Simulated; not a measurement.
Take MgSe in the rock salt structure (space group Fm-3m, No. 225; a = 5.508 Å) as the base. Axes: x, y, z lie along the cube axes.

Computed with an electronic-structure code, PBE, PAW, cutoff 420 eV, without spin-orbit coupling, earlier PAW set.

A first run, uniaxial strain ε_zz = +0.85 %, gives secant values C11 ≈ 110 GPa and C12 ≈ 33 GPa from its stress. A second run applies isotropic strain −1.32 %.

### Question
What does linear elasticity predict for the bulk modulus −ΔP/(ΔV/V₀) in the second run, and what does the run give?

### Answer
Linear elasticity: (C11 + 2 C12)/3 = 59 GPa. The run gives 67 GPa; any difference comes from nonlinear terms at these strains and numerical noise.

No phonon test of stability was made.
